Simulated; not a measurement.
We consider ScCl₃ (R-3, No. 148), described by PBE0 (plane waves, PAW).

Run with plane-wave cutoff 500 eV, 4×4×4 k mesh, gaussian smearing 0.02 eV, scalar-relativistic PAW data made under PBE.

Cell (relaxed with r²SCAN):

```yaml
crystal:
  lattice:
    - [3.20620, 1.85110, 6.10025]
    - [-3.20620, 1.85110, 6.10025]
    - [0.00000, -3.70220, 6.10025]
  atoms:
    - { symbol: Sc, position: [0.33335, 0.33335, 0.33335] }
    - { symbol: Sc, position: [0.66665, 0.66665, 0.66665] }
    - { symbol: Cl, position: [0.71575, 0.43922, 0.07723] }
    - { symbol: Cl, position: [0.28425, 0.56078, 0.92277] }
    - { symbol: Cl, position: [0.07723, 0.71575, 0.43922] }
    - { symbol: Cl, position: [0.92277, 0.28425, 0.56078] }
    - { symbol: Cl, position: [0.43922, 0.07723, 0.71575] }
    - { symbol: Cl, position: [0.56078, 0.92277, 0.28425] }
```

### Question
Estimate the band gap that the calculation returns.

### Answer

- band gap = 6.11 eV (on the SCF k mesh)

Note: the cell comes from a level without a dispersion term, which matters for the spacing of layers, chains or molecules; cell and atoms aren't relaxed at this level (largest force component 0.08 eV/Å); the cell has widely spaced layers and the level no dispersion term, so their spacing and the moduli can rest on weak binding.

Static lattice: no zero-point or thermal effects.
